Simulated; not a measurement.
A structure of W 2H with hex-I1-pair stacking, 8 layers (in a parent form that need not be the stable one) off equilibrium:

```xyz
8
Lattice="2.7765 0.0000 0.0000 -1.3882 2.4045 0.0000 0.0000 0.0000 19.7989" Properties=species:S:1:pos:R:3 pbc="T T T"
W      0.0000     0.0000     0.0000
W      0.0000     1.6030     2.4749
W      0.0000     0.0000     4.9497
W      0.0000     1.6030     7.4246
W      0.0000     0.0000     9.8994
W      0.0000     3.2060    12.3743
W      0.0000     0.0000    14.8491
W      0.0000     3.2060    17.3240
```

Method: PBE (plane waves to 420 eV, PAW). Spin–orbit coupling is left out. Its k-point mesh 21×21×3, Fermi–Dirac width 0.05 eV.

Q: What forces act on the atoms (eV/Å, in the order given), and what is the pressure?

A: 
```json
[
 {"atom": "W1", "Fx": "0.000", "Fy": "0.000", "Fz": "0.000"},
 {"atom": "W2", "Fx": "0.000", "Fy": "0.000", "Fz": "-0.077"},
 {"atom": "W3", "Fx": "0.000", "Fy": "0.000", "Fz": "0.000"},
 {"atom": "W4", "Fx": "0.000", "Fy": "0.000", "Fz": "0.077"},
 {"atom": "W5", "Fx": "0.000", "Fy": "0.000", "Fz": "0.000"},
 {"atom": "W6", "Fx": "0.000", "Fy": "0.000", "Fz": "-0.077"},
 {"atom": "W7", "Fx": "0.000", "Fy": "0.000", "Fz": "0.000"},
 {"atom": "W8", "Fx": "0.000", "Fy": "0.000", "Fz": "0.077"}
]
```

Pressure: -0.09 GPa.
